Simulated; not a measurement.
Starting structure for a constructed model of the (111) surface of fcc Ni, ferromagnetic, (√3x√3)R30° layer of C, one a cell, on the site that continues the host's stacking (bottom of the slab: a bare face, its two planes held).

```xyz
19
Lattice="3.7329 2.1552 0.0000 -3.7329 2.1552 0.0000 0.0000 0.0000 28.0000" Properties=species:S:1:pos:R:3 pbc="T T T"
Ni    -2.4886     1.4368     8.1408
Ni     0.0000     1.4368     8.1408
Ni     2.4886     1.4368     8.1408
Ni    -1.2443     0.7184    10.1727
Ni     1.2443     0.7184    10.1727
Ni     0.0000     2.8736    10.1727
Ni     0.0000     0.0000    12.2046
Ni    -1.2443     2.1552    12.2046
Ni     1.2443     2.1552    12.2046
Ni    -2.4886     1.4368    14.2365
Ni     0.0000     1.4368    14.2365
Ni     2.4886     1.4368    14.2365
Ni    -1.2443     0.7184    16.2684
Ni     1.2443     0.7184    16.2684
Ni     0.0000     2.8736    16.2684
Ni     0.0000     0.0000    18.3003
Ni    -1.2443     2.1552    18.3003
Ni     1.2443     2.1552    18.3003
C     -2.4886     1.4368    19.8592
```

Computed with PBE (plane waves to 420 eV, PAW).

Slab: 19 atoms, 11.7 Å thick at the start; k 10x10x1, smearing 0.1 eV, dipole-corrected; 6 atoms held, the rest relaxed; symmetry of the start imposed; spin-polarised, no spin-orbit, no U. Held atoms (counted from 1): 1, 2, 3, 4, 5, 6.

Which atoms move most when this structure relaxes, how far, and what energy is gained?

the energy falls by 1.63 eV. The run ends with a moment of 9.6 μB a cell. It is one candidate, not shown to be the stable structure of the face. Moves over a fifth of the largest (Å, atoms counted from 1):

| atom | Δx | Δy | Δz |
|---|---|---|---|
| C19 | 0.00 | 0.00 | -0.50 |

Path of the relaxation:

```csv
step,E − E_final (eV),largest force component (eV/Å)
1,1.625,4.650
2,0.724,3.781
3,0.607,3.549
4,0.087,0.645
5,0.004,0.279
6,0.000,0.026
7,0.000,0.004
```
